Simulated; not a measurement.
```yaml
crystal:
  lattice:
    - [3.21024, 0.00000, 0.00000]
    - [-1.60512, 2.78015, 0.00000]
    - [0.00000, 0.00000, 47.41317]
  atoms:
    - { symbol: B, position: [0.00000, 0.00000, 0.99990] }
    - { symbol: P, position: [0.00000, 0.00000, 0.04189] }
    - { symbol: B, position: [0.66667, 0.33333, 0.05584] }
    - { symbol: P, position: [0.66667, 0.33333, 0.09732] }
    - { symbol: B, position: [0.33333, 0.66667, 0.11118] }
    - { symbol: P, position: [0.33333, 0.66667, 0.15271] }
    - { symbol: B, position: [0.00000, 0.00000, 0.16657] }
    - { symbol: P, position: [0.00000, 0.00000, 0.20808] }
    - { symbol: B, position: [0.66667, 0.33333, 0.22196] }
    - { symbol: P, position: [0.66667, 0.33333, 0.26395] }
    - { symbol: B, position: [0.00000, 0.00000, 0.27791] }
    - { symbol: P, position: [0.00000, 0.00000, 0.31936] }
    - { symbol: B, position: [0.33333, 0.66667, 0.33324] }
    - { symbol: P, position: [0.33333, 0.66667, 0.37522] }
    - { symbol: B, position: [0.00000, 0.00000, 0.38918] }
    - { symbol: P, position: [0.00000, 0.00000, 0.43065] }
    - { symbol: B, position: [0.66667, 0.33333, 0.44451] }
    - { symbol: P, position: [0.66667, 0.33333, 0.48604] }
    - { symbol: B, position: [0.33333, 0.66667, 0.49991] }
    - { symbol: P, position: [0.33333, 0.66667, 0.54141] }
    - { symbol: B, position: [0.00000, 0.00000, 0.55530] }
    - { symbol: P, position: [0.00000, 0.00000, 0.59728] }
    - { symbol: B, position: [0.33333, 0.66667, 0.61124] }
    - { symbol: P, position: [0.33333, 0.66667, 0.65269] }
    - { symbol: B, position: [0.66667, 0.33333, 0.66657] }
    - { symbol: P, position: [0.66667, 0.33333, 0.70855] }
    - { symbol: B, position: [0.33333, 0.66667, 0.72251] }
    - { symbol: P, position: [0.33333, 0.66667, 0.76399] }
    - { symbol: B, position: [0.00000, 0.00000, 0.77785] }
    - { symbol: P, position: [0.00000, 0.00000, 0.81937] }
    - { symbol: B, position: [0.66667, 0.33333, 0.83324] }
    - { symbol: P, position: [0.66667, 0.33333, 0.87474] }
    - { symbol: B, position: [0.33333, 0.66667, 0.88863] }
    - { symbol: P, position: [0.33333, 0.66667, 0.93062] }
    - { symbol: B, position: [0.66667, 0.33333, 0.94457] }
    - { symbol: P, position: [0.66667, 0.33333, 0.98602] }
```

These are PBE (plane waves to 420 eV, PAW) values and carry that method's errors. No spin–orbit coupling; PBE gaps are too small against experiment. Its k-point mesh 9×9×1, Fermi–Dirac width 0.01 eV.

**Question.** Which polytype is this, and how does it compare with the cubic form?

**Answer.** BP 18R (hccchc), stacking ACBACABACBABCBACBC, hexagonality 33 %, space group R3m (a stacking that need not occur in nature); +1.1 meV/atom against 3C, layer spacing over a = 0.8205 (ideal 0.8165).
